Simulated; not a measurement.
# A computed series for TiO2: response to strain

Take TiO2 in the anatase structure (space group I4_1/amd, No. 141; a = 3.7988 Å, c = 9.7007 Å) as the base. Axes: x, y, z lie along a, b, c of the conventional cell.

Strains are applied to the cell and any free atomic positions relax; under biaxial strain the out-of-plane vector relaxes too.

Calculations: plane-wave PAW DFT at the PBE level (unnamed code 420 eV), spin-orbit coupling left out.

| change | smallest direct gap | band gap | volume per atom |
|---|---|---|---|
| base | 2.43 eV | 2.13 eV | 11.67 Å³ |
| biaxial strain −3.00 %, plane normal [001], relaxed out of plane | 2.68 eV | 2.45 eV | 11.52 Å³ |
| biaxial strain −2.40 %, plane normal [001], relaxed out of plane | 2.62 eV | (withheld) | 11.54 Å³ |
| biaxial strain −1.80 %, plane normal [001], relaxed out of plane | (withheld) | 2.31 eV | 11.57 Å³ |
| biaxial strain −1.20 %, plane normal [001], relaxed out of plane | 2.52 eV | 2.25 eV | 11.60 Å³ |
| biaxial strain −0.60 %, plane normal [001], relaxed out of plane | (withheld) | 2.18 eV | 11.63 Å³ |

Problem. Complete the table.

Solution. 
- biaxial strain −2.40 %, plane normal [001], relaxed out of plane, band gap: 2.38 eV
- biaxial strain −1.80 %, plane normal [001], relaxed out of plane, smallest direct gap: 2.57 eV
- biaxial strain −0.60 %, plane normal [001], relaxed out of plane, smallest direct gap: 2.47 eV

Whether these cells are dynamically stable was not tested. All final runs are without spin polarisation.
